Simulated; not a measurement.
Amorphous Si$_{32}$N$_{40}$H$_{12}$, 84 atoms at 2.76 g/cm³, one PBE-relaxed geometry, zone centre. Methods: PBE, scalar-relativistic without spin-orbit coupling; r2SCAN, scalar-relativistic without spin-orbit coupling; HSE06, scalar-relativistic without spin-orbit coupling. Plane waves to 420 eV (r2SCAN 500 eV); exact exchange is cut at the cell's faces. PBE was run without spin polarisation, r2SCAN and HSE06 with it: both ended with local moments that cancel (absolute magnetisation 1.2 and 1.1 μB per cell, net zero), so their shifts against PBE hold the effect of spin as well as that of the functional. The usual formal charges leave 20 electrons over, so the level spacing at the Fermi energy parts defect or band states and needn't be the band gap. At PBE the levels at both edges of the gap are localised (band-tail or defect states), and the nearest spread-out levels lie 1.9 eV apart at the zone centre.

It comes from a melt-quench run on a machine-learned potential (CHGNet), relaxed afterwards by DFT. N atoms were pushed apart under 1.9 Å during the dynamics, to hinder bonds among them. The hot cell started wider than the set density and was brought back towards it in steps. It is the lowest in DFT energy of 2 quenches. It is a model cell: composition and starting density were chosen by hand, and all elements were melted together. No dispersion term was used. Its density started from a set value of 2.76 and ended at 2.76 g/cm³. Cooling (nominally 500 K/ps over its main leg) ran many orders faster than in experiment, which tends to leave more defects and strain. One small periodic cell is one sample of the glass; other quenches scatter about these values. The volume was free in the relaxation, at fixed shape. Stress components on the final sampling reach 2.6 GPa. On a 2×2×2 Γ-centred mesh force components of up to 0.16 eV/Å stay, since the relaxation ran on the zone centre alone.

The relaxation ran on the zone centre alone. At PBE the level spacing at the Fermi energy is 0.54 eV on a 2×2×2 Γ-centred mesh, and the spacing at the zone centre alone 0.55 eV.

Q: What zone-centre spacing does r2SCAN give, roughly?

A: 0.74 eV (+0.20 eV against PBE).

Q: What zone-centre spacing does HSE06 give, roughly?

A: 1.19 eV (+0.65 eV against PBE).

The highest filled and the lowest empty state spread over these numbers of atoms (participation numbers): PBE: 8.0 and 8.0; r2SCAN: 7.4 and 8.2; HSE06: 7.0 and 7.9.
